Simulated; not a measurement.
Base system: HgTe in the zinc blende structure (space group F-43m, No. 216; a = 6.573 Å).

Structures relaxed with DFT with r2SCAN, PAW potentials and a 500 eV plane-wave cutoff, scalar-relativistic without spin-orbit coupling.

Base:

Simulated powder pattern, Cu Kα1, λ = 1.54056 Å (kinematic, ideal powder, no thermal factors, no anomalous dispersion; the 8 strongest lines at most, above 2 %, up to 2θ = 90°):

```json
[
 {"2θ (°)": "23.42", "I/Imax (%)": "100", "hkl": "(111)"},
 {"2θ (°)": "38.72", "I/Imax (%)": "78", "hkl": "(220)"},
 {"2θ (°)": "45.75", "I/Imax (%)": "52", "hkl": "(311)"},
 {"2θ (°)": "55.91", "I/Imax (%)": "13", "hkl": "(400)"},
 {"2θ (°)": "61.44", "I/Imax (%)": "22", "hkl": "(331)"},
 {"2θ (°)": "70.08", "I/Imax (%)": "28", "hkl": "(422)"},
 {"2θ (°)": "75.03", "I/Imax (%)": "16", "hkl": "(333)"},
 {"2θ (°)": "87.79", "I/Imax (%)": "17", "hkl": "(531)"}
]
```

Now apply this change: a fraction x = 0.25 of the Hg sites is given to Au, ordered in a cell of 8 atoms (starting symmetry I-42m) and fully relaxed.

Starting cell:

```yaml
crystal:
  lattice:
    - [0.00000, -6.48576, 0.00000]
    - [0.00000, 0.00000, -6.48576]
    - [6.48576, 3.24288, 3.24288]
  atoms:
    - { symbol: Te, position: [0.62500, 0.62500, 0.75000] }
    - { symbol: Te, position: [0.12500, 0.12500, 0.75000] }
    - { symbol: Te, position: [0.37500, 0.87500, 0.25000] }
    - { symbol: Te, position: [0.87500, 0.37500, 0.25000] }
    - { symbol: Hg, position: [0.00000, 0.00000, 0.00000] }
    - { symbol: Au, position: [0.50000, 0.50000, 0.00000] }
    - { symbol: Hg, position: [0.75000, 0.25000, 0.50000] }
    - { symbol: Hg, position: [0.25000, 0.75000, 0.50000] }
```

Q: Predict the new powder pattern.

A: 
Simulated powder pattern, Cu Kα1, λ = 1.54056 Å (kinematic, ideal powder, no thermal factors, no anomalous dispersion; the 8 strongest lines at most, above 2 %, up to 2θ = 90°):

| 2θ (°) | d (Å) | I/Imax (%) | hkl |
|---|---|---|---|
| 23.79 | 3.737 | 100 | (112) |
| 39.32 | 2.290 | 51 | (204) |
| 39.39 | 2.286 | 26 | (220) |
| 46.42 | 1.955 | 17 | (116) |
| 46.54 | 1.950 | 34 | (312) |
| 62.47 | 1.486 | 14 | (316) |
| 71.24 | 1.323 | 9.0 | (228) |
| 71.38 | 1.320 | 18 | (424) |

The indices refer to each structure's own conventional cell; one index is shown for lines that coincide. The space group is now I-42m (No. 121).

These are small ordered cells, not random alloys; other orderings at the same x differ. Whether these cells are dynamically stable was not tested. The final runs are not spin-polarised. An odd electron count without spin: Hg3AuTe4.
